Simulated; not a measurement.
Starting structure for I on the 1x1 (110) surface of bcc W, one in a 2x2 cell, started at the site 'bridge W-W (span 3.2 Å)'.

```yaml
crystal:
  lattice:
    - [5.51535, 0.00000, 0.00000]
    - [-1.83845, 5.19992, 0.00000]
    - [0.00000, 0.00000, 26.00000]
  atoms:
    - { symbol: W, position: [0.25000, 0.25000, 0.37289] }
    - { symbol: W, position: [0.25000, 0.75000, 0.37289] }
    - { symbol: W, position: [0.75000, 0.25000, 0.37289] }
    - { symbol: W, position: [0.75000, 0.75000, 0.37289] }
    - { symbol: W, position: [0.00000, 0.00000, 0.45653] }
    - { symbol: W, position: [0.00000, 0.50000, 0.45653] }
    - { symbol: W, position: [0.50000, 0.00000, 0.45653] }
    - { symbol: W, position: [0.50000, 0.50000, 0.45653] }
    - { symbol: W, position: [0.25000, 0.25000, 0.54347] }
    - { symbol: W, position: [0.25000, 0.75000, 0.54347] }
    - { symbol: W, position: [0.75000, 0.25000, 0.54347] }
    - { symbol: W, position: [0.75000, 0.75000, 0.54347] }
    - { symbol: W, position: [0.00000, 0.00000, 0.62711] }
    - { symbol: W, position: [0.00000, 0.50000, 0.62711] }
    - { symbol: W, position: [0.50000, 0.00000, 0.62711] }
    - { symbol: W, position: [0.50000, 0.50000, 0.62711] }
    - { symbol: I, position: [0.25000, 0.25000, 0.72942] }
```

These are PBE (plane waves to 420 eV, PAW) values and carry that method's errors.

Slab: 17 atoms, 6.6 Å thick at the start under the adsorbate (thin: gaps and levels are the slab's own); k 6x6x1, smearing 0.1 eV, dipole-corrected; 8 atoms held, the rest relaxed; start symmetry kept, larger cells not searched; no spin, no spin-orbit, no U, no dispersion correction. Held atoms (counted from 1): 1, 2, 3, 4, 5, 6, 7, 8.

Which atoms move most when this structure relaxes, how far, and what energy is gained?

the energy falls by 0.25 eV. At the end it is bonded to 4 W. In PBE this state lies 0.09 eV over the lowest of the starts that converged ('hollow W-W-W'). Moves over a fifth of the largest (Å, atoms counted from 1):

```
atom    Δx    Δy     Δz
----  ----  ----  -----
I17   0.00  0.00  -0.33
```

Path of the relaxation:

| step | E − E_final (eV) | largest force component (eV/Å) |
|---|---|---|
| 1 | 0.246 | 1.231 |
| 2 | 0.053 | 0.609 |
| 3 | 0.022 | 0.441 |
| 4 | 0.000 | 0.065 |
| 5 | 0.000 | 0.025 |
